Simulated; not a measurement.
**Short convergence ladders for Au (Cmcm, 2 atoms in the cell)**

```
CELL_PARAMETERS angstrom
      1.40708    -2.54827     0.00000
      1.40708     2.54827     0.00000
      0.00000     0.00000     4.87849
ATOMIC_POSITIONS crystal
  Au 0.66533 0.33467 0.25000
  Au 0.33467 0.66533 0.75000
```

Base method: LDA (PW92), default PAW files made with PBE (plane waves).

Base settings: basis.ecutwfc = 30.9 Ry; kpoints.mp_grid.grid = 13 13 7; hamiltonian.xc = lda; hamiltonian.pseudopotentials = {kind: paw} (the program's default PAW files); scf.occupations.method = gaussian; scf.occupations.width = 0.0073 Ry.

Core times come from one kind of shared machine, to one figure; runs under 30 s give none.

**Zone-centre phonons against the cutoff**

In this ladder: phonons.method = dfpt.

The mesh stays at the base's, so the ladder's end is converged at best in this setting alone.

Frequencies are those of the unrelaxed cell, without the LO-TO term of polar crystals.

Only quantities that move along the ladder and can be compared are tabulated.

| basis.ecutwfc | highest zone-centre frequency (cm⁻¹) | core time / last (rough) |
|---|---|---|
| 15.4 Ry | 81.8 | – |
| 18.4 Ry | 154.7 | – |
| 21.7 Ry | 123.2 | – |
| 26.1 Ry | 124.3 | 0.5 |
| 30.9 Ry | 124.6 | 0.6 |
| 37.1 Ry | 124.5 | 0.7 |
| 46.3 Ry | 124.6 | 1 |

Coarsest basis.ecutwfc that holds the highest zone-centre frequency within 2 cm⁻¹ of the last step, with all finer ones: 21.7 Ry; the step before is off by 30 cm⁻¹.

**The force threshold of a relaxation**

On Au (C2/m, 2 atoms in the cell): one atom moved by 0.15 angstrom.

In this ladder: relax = atoms.

The mesh stays at the base's, so the ladder's end is converged at best in this setting alone.

Only quantities that move along the ladder and can be compared are tabulated.

```tsv
relax.f_tol	free energy less the last step's (meV/atom)	largest force left (eV/Å)	relaxation steps	core time / last (rough)
0.2 eV/Å	0.11	0.0124	3	0.4
0.1 eV/Å	0.11	0.0123	3	0.5
0.05 eV/Å	0.11	0.0122	3	0.4
0.03 eV/Å	0.11	0.0122	3	0.4
0.02 eV/Å	0.11	0.0121	3	0.4
0.005 eV/Å	0.00	0.0001	7	0.9
0.001 eV/Å	0.00	0.0003	7	1
```

Coarsest relax.f_tol that holds the largest force left within 0.005 eV/Å of the last step, with all finer ones: 0.005 eV/Å; the step before is off by 0.012 eV/Å.

Coarsest relax.f_tol that holds the free energy within 0.1 meV/atom of the last step, with all finer ones: 0.005 eV/Å; the step before is off by 0.11 meV/atom.

On the base run: the starting cell comes from a database of computed structures (which also holds hypothetical and non-ambient phases and stackings), without a prior relaxation at this level. Its lattice was rescaled by up to half a per cent. In the base run, with a pressure of about -9 GPa the cell is away from its equilibrium volume at this level.

Keys are those of the program.
